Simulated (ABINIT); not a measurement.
**Short convergence ladders for Se (C2, 3 atoms in the cell)**

```
CELL_PARAMETERS angstrom
      2.19156    -3.79589     0.00000
      2.19156     3.79589     0.00000
      0.00000     0.00000     4.96485
ATOMIC_POSITIONS crystal
  Se 0.00000 0.22500 0.66667
  Se 0.78641 0.78641 0.00000
  Se 0.22500 0.00000 0.33333
```

Base method: LDA (PW92), norm-conserving pseudopotentials (PseudoDojo nc-sr-04 LDA standard) (plane waves; ABINIT 10.0.3).

Base settings: pseudos = [Se.upf]; ecut = 1170 eV; ixc = 7; occopt = 3; tsmear = 0.00036749 Ha; ngkpt = 3 3 2; nshiftk = 1; shiftk = 0 0 0; potentials = PseudoDojo nc-sr-04 LDA standard; nband = 31.

The count of work is k-points × plane waves × bands × iterations; it is no time. 

**Shifted k-point meshes**

In this ladder: shiftk = 0.5 0.5 0.5.

Only quantities that move along the ladder and can be compared are tabulated.

```csv
ngkpt,free energy less the last step's (meV/atom),pressure (GPa),largest difference of a force vector from the last step's (eV/Å),count of work / last
2 2 1,426.52,2.66,1.870,0.020
2 2 2,-11.21,-0.60,0.373,0.028
3 3 2,-25.76,-0.86,0.226,0.055
4 4 3,1.81,-0.65,0.032,0.15
6 6 4,-0.50,-0.64,0.002,0.39
8 8 6,0.00,-0.64,0.000,1.0
```

Coarsest ngkpt that holds the free energy within 5 meV/atom of the last step, with all finer ones: 4 4 3, at 0.15 of the last step's count of work; the step before is off by 26 meV/atom.

Coarsest ngkpt that holds the pressure within 0.05 GPa of the last step, with all finer ones: 4 4 3, at 0.15 of the last step's count of work; the step before is off by 0.22 GPa.

Coarsest ngkpt that holds the forces within 0.01 eV/Å of the last step, with all finer ones: 6 6 4, at 0.39 of the last step's count of work; the step before is off by 0.032 eV/Å.

**The SCF threshold**

In this ladder: tolvrs = default.

The mesh stays at the base's, so the ladder's end is converged at best in this setting alone.

Only quantities that move along the ladder and can be compared are tabulated; the gap is left out on so coarse a mesh. The last threshold, 3.7e-14 Ha, is at the rounding noise of a total energy in double precision: its count of work is set by that noise or by the limit on iterations, so the ratios to it overstate what a looser threshold saves.

```tsv
toldfe	pressure (GPa)	largest difference of a force vector from the last step's (eV/Å)	count of work / last
0.0037 Ha	2.60	0.156	0.080
3.7e-05 Ha	-0.34	0.004	0.14
3.7e-07 Ha	-0.29	0.000	0.16
3.7e-09 Ha	-0.29	0.000	0.20
3.7e-12 Ha	-0.29	0.000	0.30
3.7e-14 Ha	-0.29	0.000	1.0
```

Coarsest toldfe that holds the forces within 0.01 eV/Å of the last step, with all finer ones: 3.7e-05 Ha; the step before is off by 0.16 eV/Å.

Coarsest toldfe that holds the pressure within 0.5 GPa of the last step, with all finer ones: 3.7e-05 Ha; the step before is off by 2.9 GPa.

On the base run: the starting cell has typed, rounded lattice constants, without a prior relaxation at this level. Its lattice was rescaled by up to half a per cent. One atom was moved a little off its site on purpose.
